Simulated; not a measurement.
**Response to strain in SiO2**

The reference is SiO₂ (space group P4_12_12, No. 92).

```
CELL_PARAMETERS angstrom
      4.97967     0.00000     0.00000
      0.00000     4.97967     0.00000
      0.00000     0.00000     6.91664
ATOMIC_POSITIONS crystal
  Si 0.30245 0.30245 0.00000
  Si 0.80245 0.19755 0.75000
  Si 0.19755 0.80245 0.25000
  Si 0.69755 0.69755 0.50000
  O  0.23816 0.10928 0.18144
  O  0.73816 0.39072 0.56856
  O  0.26184 0.60928 0.06856
  O  0.76184 0.89072 0.68144
  O  0.89072 0.76184 0.31856
  O  0.39072 0.73816 0.43144
  O  0.60928 0.26184 0.93144
  O  0.10928 0.23816 0.81856
```

Cartesian axes are those of the cell as printed.

Strains are applied to the cell and any free atomic positions relax; under biaxial strain the out-of-plane vector relaxes too.

Calculations: r2SCAN, PAW, 500 eV (no spin-orbit coupling), earlier PAW set.

Notes on the quantities. pressure: mean of the normal stresses, compression positive.

| change | band gap | pressure | volume per atom |
|---|---|---|---|
| base | 6.35 eV | 0.0 kbar | 14.29 Å³ |
| biaxial strain −3.90 %, plane normal [001], relaxed out of plane | 6.56 eV | 18.8 kbar | ? |
| biaxial strain +1.86 %, plane normal [001], relaxed out of plane | 6.24 eV | -6.7 kbar | 14.95 Å³ |
| isotropic strain −4.83 % | 6.67 eV | 33.9 kbar | 12.32 Å³ |
| isotropic strain −1.43 % | ? | ? | 13.69 Å³ |
| uniaxial strain ε_xx = −0.51 % | 6.36 eV | 0.9 kbar | 14.22 Å³ |
| tensor shear ε_xy = +0.40 % | 6.35 eV | 0.2 kbar | 14.29 Å³ |
| tensor shear ε_xz = +1.97 % | 6.30 eV | -0.5 kbar | 14.29 Å³ |

Q: What belongs in the blanks?

A: 
- biaxial strain −3.90 %, plane normal [001], relaxed out of plane, volume per atom: 13.06 Å³
- isotropic strain −1.43 %, band gap: 6.45 eV
- isotropic strain −1.43 %, pressure: 7.4 kbar

No phonon test of stability was made.
